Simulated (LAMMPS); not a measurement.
Simulation of a melt made from CdTe (zinc blende), 216 atoms, at 1490 K and 0 GPa, brought to that temperature within a few picoseconds.

Level of theory: classical MD, pair style sw, file CdTeZnSeHgS0.sw (LAMMPS).

```
r (Å)  g(r), Cd-Te  g(r), Te-Te
-----  -----------  -----------
2.300        0.000        0.000
2.340        0.016        0.000
2.380        0.016        0.000
2.420        0.015        0.000
2.460        0.030        0.000
2.500        0.143        0.000
2.540        0.180        0.000
2.580        0.565        0.000
2.620        0.861        0.000
2.660         1.34        0.000
2.700         2.15        0.000
2.740         2.30        0.000
2.780         2.91        0.000
2.820         3.10        0.000
2.860         3.57        0.066
2.900         3.81        0.064
2.940         3.91        0.021
2.980         3.97        0.101
3.020         3.22        0.216
3.060         3.29        0.344
3.100         3.33        0.746
3.140         2.58        0.545
3.180         2.50        0.762
3.220         2.11        0.898
3.260         1.88         1.01
3.300         1.65        0.954
3.340         1.40        0.915
3.380         1.25         1.18
3.420         1.12         1.36
3.460         1.00         1.18
3.500         1.00         1.14
3.540        0.672         1.13
3.580        0.748         1.08
3.620        0.738         1.08
3.660        0.562         1.08
3.700        0.582         1.15
3.740        0.602         1.05
3.780        0.520         1.15
3.820        0.497         1.08
3.860        0.625         1.17
3.900        0.442         1.07
3.940        0.606         1.24
3.980        0.690         1.18
4.020        0.582         1.16
4.060        0.587        0.989
4.100        0.602         1.10
4.140        0.747        0.972
4.180        0.666         1.06
4.220        0.709         1.23
4.260        0.701         1.33
4.300        0.746         1.32
4.340        0.694         1.17
4.380        0.803         1.38
4.420        0.816         1.29
4.460        0.774         1.36
4.500        0.814         1.50
4.540        0.860         1.44
4.580        0.764         1.43
4.620        0.764         1.26
4.660        0.821         1.44
4.700        0.961         1.35
4.740        0.853         1.58
4.780        0.874         1.37
4.820        0.898         1.34
4.860        0.925         1.46
4.900        0.910         1.47
4.940        0.870         1.45
4.980        0.953         1.39
5.020        0.864         1.34
5.060        0.920         1.18
5.100        0.937         1.41
5.140         1.07         1.26
5.180         1.00         1.31
5.220        0.953         1.06
5.260        0.971         1.22
5.300        0.941         1.11
5.340        0.970         1.00
5.380        0.944        0.959
5.420        0.848        0.884
5.460        0.955        0.979
5.500        0.971         1.06
5.540        0.951         1.02
5.580        0.805        0.771
5.620        0.919        0.817
5.660         1.01        0.872
5.700        0.987        0.816
5.740        0.927        0.881
5.780        0.954        0.756
5.820         1.01        0.788
5.860        0.978        0.829
5.900         1.01        0.792
5.940        0.944        0.827
5.980        0.939        0.811
6.020        0.974        0.855
6.060        0.973        0.785
6.100         1.03        0.794
6.140        0.950        0.765
6.180         1.06        0.877
6.220         1.18        0.819
6.260         1.01        0.868
6.300         1.13        0.758
```

Read from the full data:
- state found: liquid
- first peak of g(r), Cd-Te: 2.93 Å, height 4.0
- coordination number of Cd by Te: 3.87 (counted to 3.78 Å)
- coordination number of Te by Cd: 3.87 (counted to 3.78 Å)
- g(r), Te-Te: a weak shoulder near 3.4 Å, then a broad main maximum near 4.7 Å, height about 1.5

Caution: this liquid lies under the melting point of about 1610 K that CdTeZnSeHgS0.sw gives, so it is undercooled.
